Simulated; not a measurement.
Consider MgO in the rock salt structure (space group Fm-3m, No. 225; a = 4.204 Å).

The change: full substitution Mg → Ba, then cell and atoms are relaxed.

Levels (PAW): r2SCAN (500 eV, scalar-relativistic without spin-orbit coupling); HSE06 (420 eV, spin-orbit coupling left out).

The geometry is relaxed with r2SCAN.

* **r2SCAN lowest conduction level above the VBM at special points**: X 2.38 eV; K 3.77 eV; U 3.77 eV; Γ 4.18 eV

Question: What does HSE06 give at this geometry for the lowest conduction level above the VBM at special points?

Answer: The lowest conduction level above the VBM at special points becomes X 3.32 eV; K 4.75 eV; U 4.75 eV; Γ 4.92 eV (r2SCAN: X 2.38 eV; K 3.77 eV; U 3.77 eV; Γ 4.18 eV).

Single points use the geometry relaxed with r2SCAN. The hybrid gap comes from the SCF mesh plus the semilocal run's edge points and a few special points and is an upper bound. The levels and masses belong to the bands next to the band gap. No phonon test of stability was made.
